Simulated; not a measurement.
# K2PtCl6 (model structure, from the K2PtCl6 type, Fm-3m, No. 225): cohesive energy by level of theory

No measured value is used here.

| level (code) | value (eV/atom) | cell (Å³/atom) |
|---|---|---|
| LDA | 3.64 | 23.30 |
| PBE | 3.02 | 27.93 |
| PBEsol | 3.28 | 25.54 |
| PBE-D3(BJ) | ___ | 25.61 |
| r²SCAN | 3.15 | 26.13 |

Q: Complete the blanks.

A: 
- PBE-D3(BJ), value (eV/atom): 3.24

Density-functional levels without +SOC have no spin–orbit coupling, which shifts binding energies of heavy elements. PBE, PBEsol, PBE-D3(BJ): the free atom's electronic state is in doubt. Each level is taken at its own relaxed cell. Cutoffs differ between the levels. The program's density-functional and Hartree–Fock values are scalar-relativistic unless marked +SOC, with PAW data made under PBE.

A model structure was made by putting elements into a prototype or built by hand; it is no filed structure, need not be a known phase, and can be a saddle point held by its symmetry.
